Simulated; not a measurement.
# What uniaxial strain ε_zz = +2.82 % does to hypothetical fluorite TaGe2

Base system: TaGe2 in the fluorite structure (space group Fm-3m, No. 225; a = 6.2763 Å; a hypothetical phase, not in the database extracts checked; relaxed with 0.1 eV smearing). Axes: x, y, z lie along the cube axes.

Perturbation: the cell is stretched by 2.82 % along z with no lateral relaxation; the atoms relax in the strained cell.

Method: PBE (plane waves to 420 eV, PAW, no spin-orbit coupling). Γ-centred 16×16×16 mesh, Fermi–Dirac width 0.1 eV.

The volume per atom grows by 0.58 Å³ to 21.18 Å³ and the space group changes from Fm-3m (No. 225) to I4/mmm (No. 139). The shortest interatomic distance grows by 0.026 Å (2.718 Å → 2.744 Å) and the energy goes up by 2.8 meV/atom. The pressure (mean of the normal stresses, compression positive) goes from zero to -2.6 GPa and the band gap stays zero. The stress (xx, yy, zz, yz, xz, xy; compression positive) amounts to (-3.2, -3.2, -1.4, 0.0, 0.0, 0.0) GPa.

Final structure:

```
TaGe2
1.0
    0.00000     3.13817     3.22666
    3.13817     0.00000     3.22666
    3.13817     3.13817     0.00000
Ta Ge
1 2
Cartesian
  0.00000   0.00000   0.00000
  1.56908   1.56908   1.61333
  4.70725   4.70725   4.83999
```

Cost of the whole job for the changed cell (relaxation, final SCF and bands): very roughly 60 core-seconds.

The stretch along z raises a larger tension across z than along it. This points to C11 < C12, so the cubic phase, held here by its symmetry, is probably unstable against a volume-conserving tetragonal distortion. No phonon test of stability was made. All final runs are without spin polarisation. An odd electron count without spin: TaGe2. TaGe2 has a high density of states at the Fermi level and may be magnetic at this level.

The program is a first-principles code.
